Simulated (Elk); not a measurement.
**Short convergence ladders for Au (Fm-3m, 1 atom in the cell)**

```
CELL_PARAMETERS angstrom
      0.00000     2.03388     2.03388
      2.03388     0.00000     2.03388
      2.03388     2.03388     0.00000
ATOMIC_POSITIONS crystal
  Au 0.00000 0.00000 0.00000
```

Base method: PBEsol, all-electron FP-LAPW, Elk's shipped species files, LAPW+lo basis (Elk).

Base settings: xctype = 22; rgkmax = 7.5; stype = 3; swidth = 0.00367493 Ha; ngridk = 5 5 5; gmaxvr = 14 1/bohr; nxoapwlo = 1.

**The density cutoff**

The mesh stays at the base's, so the ladder's end is converged at best in this setting alone.

Only quantities that move along the ladder and can be compared are tabulated.

| gmaxvr | free energy less the last step's (meV/atom) |
|---|---|
| 6.2 1/bohr | -1.65 |
| 6.8 1/bohr | -0.50 |
| 7.8 1/bohr | -1.46 |
| 8.8 1/bohr | -0.59 |
| 9.6 1/bohr | -0.81 |
| 11.1 1/bohr | -0.46 |
| 14 1/bohr | 0.00 |

State of the free energy at the end of the ladder: still drifting one way, by 0.81 meV/atom over the last two steps, so the last step is no safe reference.

**The setting lmaxapw**

The mesh stays at the base's, so the ladder's end is converged at best in this setting alone.

Only quantities that move along the ladder and can be compared are tabulated.

```csv
lmaxapw,free energy less the last step's (meV/atom)
6,-236.36
7,-78.99
9,-2.75
10,-0.27
12,0.00
```

Coarsest lmaxapw that holds the free energy within 1 meV/atom of the last step, with all finer ones: 10; the step before is off by 2.8 meV/atom.

On the base run: the starting cell has typed, rounded lattice constants, without a prior relaxation at this level. Its lattice was rescaled by up to half a per cent. Values depend on the basis (sphere radii, cutoffs, local orbitals), which need not be converged. Without a gap this mesh is coarse (it stands for a supercell whose shortest vector is 14 Å).

Left out of this page: 4 runs of the series failed or unconverged.
